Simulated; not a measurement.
The parent structure is SrIF (space group P4/nmm, No. 129; a = 4.200 Å, c = 8.917 Å; a cell from a computed database, its experimental status unchecked; layered, stacked along the Cartesian z axis).

It is then changed as follows: cell and atoms relaxed at a pressure of 0.7 GPa.

Levels (PAW): PBEsol (420 eV, spin-orbit coupling left out); PBEsol+SOC (420 eV, with spin-orbit coupling).

The geometry is relaxed with PBEsol.

- PBEsol width of the top valence band = 0.90 eV
- PBEsol pressure = 0.70 GPa
- PBEsol valence-band top at Γ = 0.00, 0.00, -0.21 eV
- PBEsol lowest conduction level above the VBM at special points = Γ 4.22 eV; Z 4.48 eV; M 4.76 eV; A 5.17 eV

With PBEsol+SOC at the same geometry, the width of the top valence band goes up by 0.22 eV, from 0.90 eV to 1.12 eV; the pressure is nearly the same (0.70 GPa against 0.72 GPa); the valence-band top at Γ (three highest Kramers pairs, from the VBM) becomes 0.00, -0.17, -0.70 eV (PBEsol: 0.00, 0.00, -0.21 eV); the lowest conduction level above the VBM at special points goes from Γ 4.22 eV; Z 4.48 eV; M 4.76 eV; A 5.17 eV to Γ 3.88 eV; Z 4.14 eV; M 4.42 eV; A 4.82 eV.

Single points use the geometry relaxed with PBEsol. Differences between runs with and without spin-orbit coupling are approximate. Spin-orbit coupling, missing from the scalar runs, can matter with I. The levels and masses belong to the bands next to the band gap. Load acts through the strain it causes; cell and atoms are relaxed under it. Whether these cells are dynamically stable was not tested. No dispersion term is included in the PBEsol runs.
